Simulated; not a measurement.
**W under a change: uniaxial strain ε_zz = +2.00 %**

Take W in the bcc (W type) structure (space group Im-3m, No. 229; a = 3.184 Å; relaxed with 0.1 eV smearing) as the base. Axes: x, y, z lie along the cube axes.

The change: the cell is stretched by 2.00 % along z with no lateral relaxation; the atoms relax in the strained cell.

Level of theory: PBE, PAW, 420 eV (spin-orbit coupling left out). k-mesh 29×29×29 (Γ-centred); smearing 0.1 eV (Fermi–Dirac).

```tsv
quantity	base	changed	shift
volume per atom	16.14 Å³	16.46 Å³	+0.32 Å³
space group	Im-3m (No. 229)	I4/mmm (No. 139)	–
shortest interatomic distance	2.757 Å	2.776 Å	+0.019 Å
energy relative to the base (free energy F)	0 meV/atom	+9.8 meV/atom	+9.8 meV/atom
pressure (mean of the normal stresses, compression positive)	0.0 GPa	-5.7 GPa	-5.7 GPa
band gap	zero	zero	–
stress (xx, yy, zz, yz, xz, xy; compression positive)	–	(-3.8, -3.8, -9.5, 0.0, 0.0, 0.0) GPa	–
```

Whether these cells are dynamically stable was not tested. All final runs are without spin polarisation.
